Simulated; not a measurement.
## MnNiO3, pressure series

Start from MnNiO₃ (space group R-3, No. 148; a = 4.835 Å, c = 13.344 Å (hexagonal axes); ferrimagnetic).

Cell and atoms are relaxed at each pressure.

Level of theory: PBEsol, without spin-orbit coupling.

```
pressure (GPa)  volume per atom (Å³/atom)
--------------  -------------------------
-1                                  9.048
0                                   9.007
0.3                                 8.995
0.7                                 8.979
1.5                                     ?
3                                   8.887
5                                   8.812
7.5                                 8.723
10                                  8.639
```

### Question
Fit the third-order Birch–Murnaghan form P(V) = (3B₀/2)[(V₀/V)^(7/3) − (V₀/V)^(5/3)]·[1 + (3/4)(B₀′ − 4)((V₀/V)^(2/3) − 1)] (squares taken in P) to the rows shown and predict the withheld row.

### Answer
Least squares on the printed values gives V₀ = 9.007 Å³/atom, B₀ = 217 GPa, B₀′ = 4.6; this predicts 8.946 Å³/atom, and the run gives 8.946 Å³/atom, in agreement.

Load acts through the strain it causes; cell and atoms are relaxed under it. Whether these cells are dynamically stable was not tested. No other phases were tried under pressure. Starting moments died away, wholly or in part, for the base; another magnetic solution may exist. No Hubbard U is applied and the magnetic state is the run's own (MnNiO3 ferrimagnetic); small cells can't hold the antiferromagnetic order that many such compounds have, so gaps and moments can be off.
